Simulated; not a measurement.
**Pb(S,Se,Te): Pb$_{16}$S$_{7}$Se$_{3}$Te$_{6}$**

A 32-atom cell of Pb(S,Se,Te) started in the rock salt structure, site fractions S 0.438, Se 0.188, Te 0.375, short-range order -0.23 among the nearest mixed sites of the first mixed sublattice (0 is random, a negative value favours unlike neighbours), space group Cm at the end.

Method: PBE (plane waves to 420 eV, PAW). No spin–orbit coupling; with elements this heavy it can move edges by tenths of an eV. Its k-point mesh 3×3×3, Fermi–Dirac width 0.01 eV.

| Property | Result |
|---|---|
| volume per atom | 31.98 Å³ |
| Pb–Te bonds (within 1.22 times the sum of covalent radii) | 3.222 Å on average, from 3.153 to 3.461 (36) |
| Pb–S bonds (within 1.22 times the sum of covalent radii) | 2.840 Å on average, from 2.778 to 3.015 (16); short bonds alone, as S sits off-centre and its other Pb neighbours lie past this cut |
| Pb–Se bonds (within 1.22 times the sum of covalent radii) | 3.097 Å on average, from 3.011 to 3.200 (14); some longer Pb–Se contacts lie past this cut and are left out |
| check of the structure type | not passed: over a tenth of the atoms count other neighbours than the ideal type within 1.2 times their shortest bond (scaled by covalent radii), so no mixing enthalpy is given |
| PBE gap over the mesh and listed points off it | 0.62 eV |

```xyz
32
Lattice="-6.3825 6.3679 6.2859 6.3825 -6.3679 6.2859 6.3915 6.3768 -6.2859" Properties=species:S:1:pos:R:3 pbc="T T T"
Pb     6.4913     3.0861    -3.1429
Pb     6.3331     0.2668    -0.1294
Pb     6.4798    -3.3674     3.1429
Pb     3.4030     6.4713    -3.1429
Pb    -0.0609     0.2096    -0.0168
Pb     3.4650     3.1391    -0.0752
Pb     3.1602    -0.0696     3.1429
Pb     6.5236     3.2179     3.1429
Pb     3.4197    -3.2408     6.2770
Pb    -0.0493     6.6347     0.1294
Pb    -0.0405     2.9743     3.1429
Pb     3.4600     6.4634     3.1429
Pb    -0.0609     0.2096     6.3027
Pb     3.4650     3.1391     6.3611
Pb    -2.9625     6.4925     3.1429
Pb    -2.9628     3.1271     6.2948
Te     3.0860    -0.0642     6.2954
Se    -3.2361     3.1364     3.1429
Te     3.0865     6.3017    -0.0003
S     -0.1657     2.9898     6.3024
Te     3.1401     3.1697     3.1429
S     -0.1236     0.0827     9.4288
S     -0.1116     9.4307     0.0178
Te     3.0860    -0.0642    -0.0096
S     -0.1475     6.6652     3.1429
Se     3.1102    -3.2266     3.1429
Te     9.4689    -0.0662     0.0003
S     -0.1657     2.9898    -0.0165
Se     3.1082     3.1391    -3.1429
S     -0.0979     0.1974     3.1429
S      6.2708     3.0629    -0.0178
Te     6.3250     0.0243     3.1429
```
